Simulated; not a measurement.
A structure of Al 3C slid on a slip plane off equilibrium:

```
CELL_PARAMETERS angstrom
      2.85810     0.00000     0.00000
     -1.42905     2.47518     0.00000
      0.00000     0.99007    21.00264
ATOMIC_POSITIONS crystal
  Al 0.00000 0.00000 0.00000
  Al 0.31111 0.62222 0.11111
  Al 0.62222 0.24445 0.22222
  Al 0.93333 0.86667 0.33333
  Al 0.24444 0.48889 0.44444
  Al 0.55556 0.11111 0.55556
  Al 0.86667 0.73333 0.66667
  Al 0.17778 0.35555 0.77778
  Al 0.48889 0.97778 0.88889
```

Calculation: PBE (plane waves to 420 eV, PAW). No spin–orbit coupling. Its k-point mesh 21×21×3, Fermi–Dirac width 0.05 eV.

What forces act on the atoms (eV/Å, in the order given)?


```
atom     Fx      Fy      Fz
----  -----  ------  ------
Al1   0.000   0.021   0.208
Al2   0.000  -0.037   0.029
Al3   0.000   0.008  -0.011
Al4   0.000   0.001  -0.001
Al5   0.000   0.000   0.000
Al6   0.000  -0.001   0.001
Al7   0.000  -0.008   0.011
Al8   0.000   0.037  -0.029
Al9   0.000  -0.021  -0.208
```
